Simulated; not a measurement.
# How a calculation on a (001) slab of CdSe (cut from a parent of space group no. 216; 8 atoms in the cell) responds to its settings

```xyz
8
Lattice="4.3420 0.0000 0.0000 -4.3420 4.3420 0.0000 0.0000 0.0000 20.7460" Properties=species:S:1:pos:R:3 pbc="T T T"
Cd     0.0410    -0.0174     9.6069
Cd    -2.1956     2.1569     6.5306
Cd    -0.0081    -0.0119    15.7336
Cd    -2.1497     2.1743    12.7116
Se     0.0251     2.1831     4.9971
Se     2.1622     0.0297     8.0663
Se    -0.0221     2.1402    11.1562
Se     2.1473     0.0290    14.1815
```

Base run A: LDA (PW92), harder PAW files (source: dft) made with PBE, self-consistent single point.

Its settings: basis.ecutwfc = 580 eV; kpoints.mp_grid.grid = 6 4 1; hamiltonian.xc = lda; hamiltonian.pseudopotentials = {kind: paw, source: dft}; scf.occupations.method = cold; scf.occupations.width = 0.1 eV.

The starting cell comes from a database of computed structures (which also holds hypothetical and non-ambient phases and stackings), without a prior relaxation at this level. The slab is cut from that crystal, and its faces are unrelaxed. Its atoms were displaced at random. Spin polarisation is off, though cut faces can carry moments; the slab shows no gap. The two faces of this cut differ, and no dipole correction was used.

ΔF is the free energy per atom less that of run A. 

Runs:
- B: scf.mixing.preconditioner: default (the program chose LDOS) → none
- C: scf.mixing.preconditioner: default (the program chose LDOS) → kerker
- D: scf.mixing.preconditioner: default (the program chose LDOS) → kerker_dos
- E: scf.mixing.preconditioner: default (the program chose LDOS) → resta; scf.mixing.eps_inf: default → 10
- F: scf.mixing.preconditioner: default (the program chose LDOS) → ldos
- G: scf.mixing.preconditioner: default (the program chose LDOS) → local_kerker
- H: scf.mixing.preconditioner: default (the program chose LDOS) → kerker; scf.mixing.q_tf: default → 0.2
- I: scf.mixing.preconditioner: default (the program chose LDOS) → kerker; scf.mixing.q_tf: default → 0.5
- J: scf.mixing.preconditioner: default (the program chose LDOS) → kerker; scf.mixing.q_tf: default → 1.5

| run | ΔF (meV/atom) | largest force (eV/Å) | iterations |
|---|---|---|---|
| A | 0.00 | 0.677 | 19 |
| B | 0.00 | 0.677 | 20 |
| C | 0.00 | 0.677 | 27 |
| D | 0.00 | 0.677 | 25 |
| E | 0.00 | 0.677 | 16 |
| F | 0.00 | 0.677 | 16 |
| G | 0.00 | 0.677 | 17 |
| H | 0.00 | 0.677 | 18 |
| I | 0.00 | 0.677 | 17 |
| J | 0.00 | 0.677 | 21 |

Runs B, C, D, E, F, G, H, I, J ended on the same solution as A (within 1 meV/atom). The fewest iterations to that state were 16 (E, F); the most were 27 (C). A and F both used the LDOS preconditioner and yet took 19 and 16 iterations, so differences of a few iterations don't rank the preconditioners.

Keys are those of the program.
